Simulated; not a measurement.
Consider EuO in the rock salt structure (space group Fm-3m, No. 225; a = 4.9652 Å; ferromagnetic; relaxed with 0.1 eV smearing). Axes: x, y, z lie along the cube axes.

Computed with an electronic-structure code, PBEsol, PAW, cutoff 420 eV, no spin-orbit coupling.

The change: tensor shear ε_xy = −2.93 % (engineering shear γ = -0.0586); the atoms relax in the strained cell.

Predict the stress tensor and what it implies for the stiffness.

Stress of the strained cell less that of the base (GPa, compression positive):
```
    0.1     3.5     0.0
    3.5     0.1     0.0
    0.0     0.0    -0.2
```

Then −Δσ/γ with γ = 2ε = -0.0586 gives secant stiffness values (nonlinear terms included at this strain): C66 ≈ 60 GPa.

As a check, the harmonic strain energy −½ V₀ Δσ:ε is 9.8 meV/atom; the computed energy rise is 9.8 meV/atom.

The run is ferromagnetic, as is real EuO at low temperature. The state of the 4f shell was not checked for lower solutions. Stability against distortions was not tested. No Hubbard U is applied, and EuO comes out as a metal here, whereas the real material is a semiconductor; the stiffness is that of this metallic state.
